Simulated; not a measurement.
The parent structure is NiSi2 (space group Fm-3m, No. 225; a = 5.445 Å; non-magnetic). Axes: x, y, z lie along the cube axes.

Computed with PBE, no spin-orbit coupling.

For the base:

```
Item                            Result
-----------------------------  -------
Shortest interatomic distance  2.358 Å
Pressure                       0.0 GPa
Band gap                          zero
```

Perturbation: biaxial strain −3.61 %, plane normal [110], relaxed out of plane (Cartesian); in-plane vectors clamped, the third vector and the atoms free.

Question: Estimate the effect on the energy relative to the base, shortest interatomic distance, pressure and band gap.

Answer: The energy goes up by 26 meV/atom; the shortest interatomic distance drops by 0.0562 Å to 2.301 Å; the pressure (mean of the normal stresses, compression positive) goes from zero to 5.4 GPa; the band gap remains zero.

Without a gap, meshes like the base's 15×15×15 leave anisotropic stresses uncertain by several tenths of a GPa, and small strain energies with them. Stability against distortions was not tested. Seeded moments were not kept for the base. All final runs are without spin polarisation.
